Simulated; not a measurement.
CsCl-type TlI (high-temperature phase), treated with LDA (PAW).

Settings: plane-wave cutoff 520 eV, 8×8×8 k mesh, Fermi–Dirac smearing 0.01 eV, scalar-relativistic PAW data made under PBE.

Computed at the level's own relaxed cell.

Q: Estimate the band gap, Γ–Γ gap, lattice parameter a and bulk modulus B0 that the calculation returns.

A: 
- band gap = 1.11 eV (on the SCF k mesh)
- Γ–Γ gap = 6.78 eV
- lattice parameter a = 4.064 Å
- bulk modulus B0 = 28.3 GPa

Note: the bulk modulus is −V dP/dV from two relaxed cells at ±2 % in volume; the volume lies 9 % below that of the published cell.

Spin–orbit coupling is not included; with these elements it can move the gap by several tenths of an eV or more.

Computed values are for the static lattice.
